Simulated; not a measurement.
**Response to strain in MgTe**

The reference is MgTe in the wurtzite structure (space group P6_3mc, No. 186; a = 4.608 Å, c = 7.501 Å). Axes: x lies along a and z along c of the hexagonal cell.

Strains are applied to the cell and any free atomic positions relax; under biaxial strain the out-of-plane vector relaxes too.

All numbers come from plane-wave PAW DFT at the PBE level (unnamed code 420 eV), scalar-relativistic without spin-orbit coupling.

Notes on the quantities. band gap: an upper bound: an edge found on the path is not a true extremum; the base alone; pressure: mean of the normal stresses, compression positive.

| variant | band gap | pressure | volume per atom | space group |
|---|---|---|---|---|
| base | 2.37 eV | 0.0 kbar | 34.49 Å³ | P6_3mc (No. 186) |
| biaxial strain −4.75 %, plane normal [001], relaxed out of plane | 2.24 eV | ___ | ___ | P6_3mc (No. 186) |
| biaxial strain −1.65 %, plane normal [001], relaxed out of plane | 2.38 eV | 6.8 kbar | 33.81 Å³ | P6_3mc (No. 186) |
| tensor shear ε_xy = −0.69 % | 2.35 eV | -0.1 kbar | 34.49 Å³ | P2_1 (No. 4) |

**Question.** Complete the table.

**Answer.** 
- biaxial strain −4.75 %, plane normal [001], relaxed out of plane, pressure: 21.0 kbar
- biaxial strain −4.75 %, plane normal [001], relaxed out of plane, volume per atom: 32.50 Å³

Spin-orbit coupling, missing from the scalar runs, can matter with Te. Stability against distortions was not tested.
